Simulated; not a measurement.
Start of a relaxation of WS2 on BP-ML (WS2 trigonal-prismatic (1H); BP-ML is planar boron phosphide; with B/P of the lower layer towards S of the upper; BP-ML a predicted or substrate-bound sheet, here free; layers strained to one cell):

```xyz
5
Lattice="3.2058 0.0000 0.0000 -1.6029 2.7763 0.0000 0.0000 0.0000 24.4900" Properties=species:S:1:pos:R:3 pbc="T T T"
B      0.0000     1.8509     9.0000
P      1.6029     0.9254     9.0000
S      1.6029     0.9254    12.3500
W      0.0000     0.0000    13.9200
S      1.6029     0.9254    15.4900
```

Method: PBE (plane waves to 420 eV, PAW). No spin–orbit coupling. Its k-point mesh 12×12×1, Fermi–Dirac width 0.01 eV. A dipole correction is on.

Without a dispersion term the force test is met over a range of spacings. Held fixed: the whole cell; free forces relaxed under 0.012 eV/Å.

What does it relax into, and how much energy is released?

The energy falls by 0.095 eV, and the end has space group P3m1, which the start had and the run cannot lower; the largest move of an atom within the cell is 0.771 Å (B1).

```xyz
5
Lattice="3.2058 0.0000 0.0000 -1.6029 2.7763 0.0000 0.0000 0.0000 24.4900" Properties=species:S:1:pos:R:3 pbc="T T T"
B      0.0000     1.8509     8.2288
P      1.6029     0.9254     8.2297
S      1.6029     0.9254    12.8691
W      0.0000     0.0000    14.4338
S      1.6029     0.9254    15.9986
```
